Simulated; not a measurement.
Take MnSi (space group P2_13, No. 198; ferromagnetic) as the base.

```xyz
8
Lattice="4.5603 0.0000 0.0000 0.0000 4.5603 0.0000 0.0000 0.0000 4.5603" Properties=species:S:1:pos:R:3 pbc="T T T"
Mn     0.6343     0.6343     0.6343
Mn     2.9144     1.6458     3.9260
Mn     3.9260     2.9144     1.6458
Mn     1.6458     3.9260     2.9144
Si     3.8546     3.8546     3.8546
Si     1.5745     2.9858     0.7057
Si     0.7057     1.5745     2.9858
Si     2.9858     0.7057     1.5745
```

Cartesian axes are those of the cell as printed.

Method: r2SCAN (PAW; 500 eV plane waves; no spin-orbit coupling), earlier PAW set.

Before the change:

```
Property                    Result
-------------------  -------------
Pressure                   0.0 GPa
Volume per atom           11.85 Å³
Largest site moment        2.19 μB
Magnetic state       ferromagnetic
```

Modification: biaxial strain +1.90 %, plane normal [001], relaxed out of plane (Cartesian); in-plane vectors clamped, the third vector and the atoms free.

Problem. What does the calculation give for the pressure after the change?

Solution. The pressure (mean of the normal stresses, compression positive) goes from zero to -4.5 GPa.

Problem. What does the calculation give for the volume per atom after the change?

Solution. The volume per atom goes up by 0.33 Å³ to 12.18 Å³.

Problem. How does this affect the largest site moment?

Solution. The largest site moment rises by 0.05 μB (2.19 μB → 2.24 μB).

Problem. Predict the new magnetic state.

Solution. The magnetic state stays ferromagnetic.

Other magnetic orders, which the real material may have, were not ruled out. Whether these cells are dynamically stable was not tested.
